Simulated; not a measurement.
Defect migration in KF (Fm-3m): F vacancy, charge state +1. Method: PBE, PAW (plane waves to 420 eV).

Settings: 64 host sites, the relaxed PBE lattice, the Γ point alone, smearing 0.01 eV, spin-restricted, no image-charge correction. No zero-point or tunnelling terms. The charge state is imposed; whether it is stable for some Fermi level was not computed. Forms of the defect that were not tried may lie lower.

Barriers: single points on a 2×2×2 k-point mesh shifted by half a step at the bands' geometries.

The only route run: one F atom jumps into the vacancy from a nearby F site; the atom moves 3.66 Å along (0.00, 0.48, 0.48) of the unit cell; the moving atom starts with neighbours 2 K at 2.66, 2 K at 2.72, 2 K at 2.77 Å and ends with 2 K at 2.66, 2 K at 2.72, 2 K at 2.77 Å. Its barrier is 0.64 eV. The program found a first-order saddle point. The defect has 12 equivalent sites to jump to, 3.83 Å away. Attempt frequency: take 10 THz as a typical guess.

Task: Estimate the defect's diffusion coefficient at 1000 K, how far it wanders in 1 s, and how much an error of 0.1 eV in the barrier would matter.

Result: kT = 0.0862 eV, so each jump happens at Γ = ν exp(−E/kT) = 1.0e13 × exp(−7.43) ≈ 5.9e+09 s⁻¹. For uncorrelated jumps in a cubic host D = z λ² Γ / 6 = 12 × (3.83e-8 cm)² × 5.9e+09 / 6 ≈ 1.7e-05 cm²/s. The root-mean-square distance is √(6Dt) ≈ 100 µm. An error of 0.1 eV changes D by a factor exp(0.1/kT) ≈ 3.2, and the distance by its square root. This is the isolated defect's own diffusivity; trapping, its concentration and zero-point motion are left out.
